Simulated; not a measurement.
# PBE against PBEsol: hypothetical anti-perovskite Mn3SiN, pressure 0.3 GPa

Consider Mn₃SiN in the anti-perovskite structure (space group Pm-3m, No. 221; a = 3.719 Å; ferromagnetic; a hypothetical phase, not in the database extracts checked).

(Cell as relaxed with PBE.)

Levels (PAW): PBE (420 eV, scalar-relativistic without spin-orbit coupling); PBEsol (420 eV, scalar-relativistic without spin-orbit coupling).

Each level relaxes its own structure.

```csv
base,PBE,PBEsol
volume per atom,10.29 Å³,9.94 Å³
lattice parameter a,3.719 Å,3.677 Å
band gap,zero,zero
largest site moment,0.628 μB,0.555 μB
```

Perturbation: a hydrostatic pressure of 0.3 GPa.

```json
[
 {"quantity": "magnetic state", "PBE": "ferromagnetic", "PBEsol": "[?]"},
 {"quantity": "largest site moment", "PBE": "0.626 μB", "PBEsol": "[?]"},
 {"quantity": "volume per atom", "PBE": "10.28 Å³", "PBEsol": "[?]"}
]
```

Question: Predict the PBEsol column.

Answer: 
- magnetic state, PBEsol: ferromagnetic
- largest site moment, PBEsol: 0.554 μB
- volume per atom, PBEsol: 9.93 Å³

PBE's largest site moment lies 0.07 μB above PBEsol's; PBE's volume per atom lies 0.35 Å³ above PBEsol's (3.5 %); the two agree on the magnetic state. Neither level is exact; PBEsol is the comparison here, not a measurement.

The magnetic state is the one reached from the starting moments; the real material's order can differ, and small cells can't hold many antiferromagnetic ones. Load acts through the strain it causes; cell and atoms are relaxed under it. Whether these cells are dynamically stable was not tested.
